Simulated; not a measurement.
Start from Pt in the fcc (Cu type) structure (space group Fm-3m, No. 225; a = 3.9721 Å; relaxed with 0.1 eV smearing). Axes: x, y, z lie along the cube axes.

All numbers come from Kohn–Sham DFT with the PBE functional, run with PAW and 420 eV plane waves, no SOC.

Before the change:

- Shortest interatomic distance = 2.809 Å

Perturbation: biaxial strain +0.83 %, plane normal [111], relaxed out of plane (Cartesian); in-plane vectors clamped, the third vector and the atoms free.

Task: How does this affect the energy relative to the base?

Result: The energy goes up by 2.0 meV/atom.

Task: What happens to the shortest interatomic distance?

Result: The shortest interatomic distance falls by 0.010 Å to 2.799 Å.

Whether these cells are dynamically stable was not tested. All final runs are without spin polarisation.
